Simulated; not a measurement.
Step 1 of the relaxation of Si on the W site in bcc W, charge 0: positions (Å) and forces (eV/Å). These are PBE, PAW (plane waves to 420 eV) values and carry that method's errors. 4×4×4 shifted k-points, no spin polarisation. The relaxation began from host sites. No random moves were made, so the site's symmetry is held.

```
54
Lattice="9.5529 0.0000 0.0000 0.0000 9.5529 0.0000 0.0000 0.0000 9.5529" Properties=species:S:1:pos:R:3:forces:R:3 pbc="T T T"
Si     0.0000     0.0000     0.0000    0.0000    0.0000    0.0000
W      1.5921     1.5921     1.5921    0.0545    0.0545    0.0545
W      0.0000     0.0000     3.1843    0.0000    0.0000   -0.2279
W      1.5921     1.5921     4.7764    0.0557    0.0557    0.0000
W      0.0000     0.0000     6.3686    0.0000    0.0000    0.2279
W      1.5921     1.5921     7.9607    0.0545    0.0545   -0.0545
W      0.0000     3.1843     0.0000    0.0000   -0.2279    0.0000
W      1.5921     4.7764     1.5921    0.0557    0.0000    0.0557
W      0.0000     3.1843     3.1843    0.0000   -0.0369   -0.0369
W      1.5921     4.7764     4.7764   -0.0381    0.0000    0.0000
W      0.0000     3.1843     6.3686    0.0000   -0.0369    0.0369
W      1.5921     4.7764     7.9607    0.0557    0.0000   -0.0557
W      0.0000     6.3686     0.0000    0.0000    0.2279    0.0000
W      1.5921     7.9607     1.5921    0.0545   -0.0545    0.0545
W      0.0000     6.3686     3.1843    0.0000    0.0369   -0.0369
W      1.5921     7.9607     4.7764    0.0557   -0.0557    0.0000
W      0.0000     6.3686     6.3686    0.0000    0.0369    0.0369
W      1.5921     7.9607     7.9607    0.0545   -0.0545   -0.0545
W      3.1843     0.0000     0.0000   -0.2279    0.0000    0.0000
W      4.7764     1.5921     1.5921    0.0000    0.0557    0.0557
W      3.1843     0.0000     3.1843   -0.0369    0.0000   -0.0369
W      4.7764     1.5921     4.7764    0.0000   -0.0381    0.0000
W      3.1843     0.0000     6.3686   -0.0369    0.0000    0.0369
W      4.7764     1.5921     7.9607    0.0000    0.0557   -0.0557
W      3.1843     3.1843     0.0000   -0.0369   -0.0369    0.0000
W      4.7764     4.7764     1.5921    0.0000    0.0000   -0.0381
W      3.1843     3.1843     3.1843   -0.0567   -0.0567   -0.0567
W      4.7764     4.7764     4.7764    0.0000    0.0000    0.0000
W      3.1843     3.1843     6.3686   -0.0567   -0.0567    0.0567
W      4.7764     4.7764     7.9607    0.0000    0.0000    0.0381
W      3.1843     6.3686     0.0000   -0.0369    0.0369    0.0000
W      4.7764     7.9607     1.5921    0.0000   -0.0557    0.0557
W      3.1843     6.3686     3.1843   -0.0567    0.0567   -0.0567
W      4.7764     7.9607     4.7764    0.0000    0.0381    0.0000
W      3.1843     6.3686     6.3686   -0.0567    0.0567    0.0567
W      4.7764     7.9607     7.9607    0.0000   -0.0557   -0.0557
W      6.3686     0.0000     0.0000    0.2279    0.0000    0.0000
W      7.9607     1.5921     1.5921   -0.0545    0.0545    0.0545
W      6.3686     0.0000     3.1843    0.0369    0.0000   -0.0369
W      7.9607     1.5921     4.7764   -0.0557    0.0557    0.0000
W      6.3686     0.0000     6.3686    0.0369    0.0000    0.0369
W      7.9607     1.5921     7.9607   -0.0545    0.0545   -0.0545
W      6.3686     3.1843     0.0000    0.0369   -0.0369    0.0000
W      7.9607     4.7764     1.5921   -0.0557    0.0000    0.0557
W      6.3686     3.1843     3.1843    0.0567   -0.0567   -0.0567
W      7.9607     4.7764     4.7764    0.0381    0.0000    0.0000
W      6.3686     3.1843     6.3686    0.0567   -0.0567    0.0567
W      7.9607     4.7764     7.9607   -0.0557    0.0000   -0.0557
W      6.3686     6.3686     0.0000    0.0369    0.0369    0.0000
W      7.9607     7.9607     1.5921   -0.0545   -0.0545    0.0545
W      6.3686     6.3686     3.1843    0.0567    0.0567   -0.0567
W      7.9607     7.9607     4.7764   -0.0557   -0.0557    0.0000
W      6.3686     6.3686     6.3686    0.0567    0.0567    0.0567
W      7.9607     7.9607     7.9607   -0.0545   -0.0545   -0.0545
```

The cell's energy here lies 0.013 eV above the relaxed end, reached after 3 steps.
